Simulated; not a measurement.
Input and output of a self-consistent single point for TiAl (P4mm, 2 atoms in the cell) (unnamed code).

Method: PBE, norm-conserving files (source: dft) (plane waves; the unnamed code).

The change in words: lattice scaled by 0.98; basis.ecutwfc: 420 eV → 1730 eV; hamiltonian.pseudopotentials: {kind: paw} (the program's default PAW files) → {kind: nc, source: dft}. Reference geometry:
```
CELL_PARAMETERS angstrom
      2.84415     0.00000     0.00000
      0.00000     2.84415     0.00000
      0.00000     0.00000     4.09035
ATOMIC_POSITIONS crystal
  Ti 0.00000 0.00000 0.01222
  Al 0.50000 0.50000 0.50000
```

Reference input (self-consistent single point, DFT, PBE, plane waves, default PAW files): basis.ecutwfc = 420 eV; kpoints.mp_grid.grid = 12 12 8; hamiltonian.xc = pbe; hamiltonian.pseudopotentials = {kind: paw} (the program's default PAW files); scf.occupations.method = gaussian; scf.occupations.width = 0.1 eV. This run's input differs from it in these lines:

Unnamed-code input:
```diff
@@ -2,5 +2,5 @@
   lattice:
-    - [2.844150, 0.000000, 0.000000]
-    - [0.000000, 2.844150, 0.000000]
-    - [0.000000, 0.000000, 4.090350]
+    - [2.787267, 0.000000, 0.000000]
+    - [0.000000, 2.787267, 0.000000]
+    - [0.000000, 0.000000, 4.008543]
   atoms:
@@ -9,3 +9,3 @@
 basis:
-  ecutwfc: 420.0 eV
+  ecutwfc: 1730.0 eV
 kpoints:
@@ -14,3 +14,3 @@
   xc: pbe
-  pseudopotentials: { kind: paw }
+  pseudopotentials: { kind: nc, source: dft }
 scf:
```

Log, with long lists cut:

```
SCF iter   1: F=—  HF=-1786.584671 eV  |F-HF|=—  |Δ(HF+E_count)|=         —  Δρ=4.86e-2  dr2=5.49e-1  ethr=3.10e-3  ⟨swp⟩=6.1  Hψ=10952  notcnv=0
all-band conjugate gradients solve this SCF's bands
preconditioner: auto → none
SCF iter   2: F=—  HF=-1786.465004 eV  |F-HF|=—  |Δ(HF+E_count)|=   1.20e-1  Δρ=2.50e-2  dr2=1.97e-1  ethr=3.10e-3  ⟨swp⟩=3.0  Hψ=3847  notcnv=0  defer=30
   [... lines left out ...]
SCF iter   5: F=—  HF=-1786.404351 eV  |F-HF|=—  |Δ(HF+E_count)|=   9.31e-5  Δρ=9.24e-4  dr2=1.20e-4  ethr=1.15e-5  ⟨swp⟩=3.0  Hψ=2961  notcnv=0  defer=30
SCF iter   6: F=—  HF=-1786.404314 eV  |F-HF|=—  |Δ(HF+E_count)|=   3.72e-5  Δρ=9.96e-5  dr2=3.59e-6  ethr=8.02e-7  ⟨swp⟩=2.5  Hψ=2791  notcnv=0  defer=30
SCF iter   7: F=—  HF=-1786.404266 eV  |F-HF|=—  |Δ(HF+E_count)|=   4.72e-5  Δρ=3.71e-5  dr2=7.97e-7  ethr=2.39e-8  ⟨swp⟩=3.5  Hψ=3206  notcnv=0  defer=30
SCF iter   8: F=-1786.404266 eV  HF=-1786.404266 eV  |F-HF|=7.97e-9  |Δ(HF+E_count)|=   2.16e-7  Δρ=1.82e-5  dr2=3.25e-8  ethr=6.67e-10  ⟨swp⟩=8.2  Hψ=10229  notcnv=0
SCF 1 converged in 8 iterations: F = -1786.404266 eV  dr2 = 3.25e-8
Free energy (F): -1786.404266 eV
Internal energy: -1786.396540 eV  (E = F + TS)
E sigma→0 (E₀):  -1786.400403 eV
Entropy (-TS):   -0.007726 eV (-3.863 meV/atom)
Fermi energy:    11.490723 eV
--- Forces (eV/Å), atoms counted from 1 ---
  atom   1  Ti    -0.00000000     0.00000000    -0.33944694
  atom   2  Al    -0.00000000     0.00000000     0.33948468
--- Stress (GPa, compression-positive) ---
        5.228369       0.000000      -0.000000
        0.000000       5.228369       0.000000
       -0.000000       0.000000       5.161342
  P = ⅓ Tr σ = 5.2060 GPa (52.060 kbar)
  The stress holds the Pulay correction. Without it, at fixed plane waves, as pw.x and ABINIT print it: P = 5.2027 GPa
```

The run converged in 8 iterations. Against the reference run the pressure goes from -1.97 to 5.21 GPa and the largest force goes from 0.273 to 0.339 eV/Å.

The starting cell has typed, rounded lattice constants, without a prior relaxation at this level. Its lattice was rescaled by up to half a per cent. One atom was moved a little off its site on purpose. For this run, on top of that: lattice scaled by 0.98. Spin polarisation is off. The unnamed code's pressure includes its estimate of the finite-basis (Pulay) stress.

Cost on one core of a shared machine: roughly 30 s.
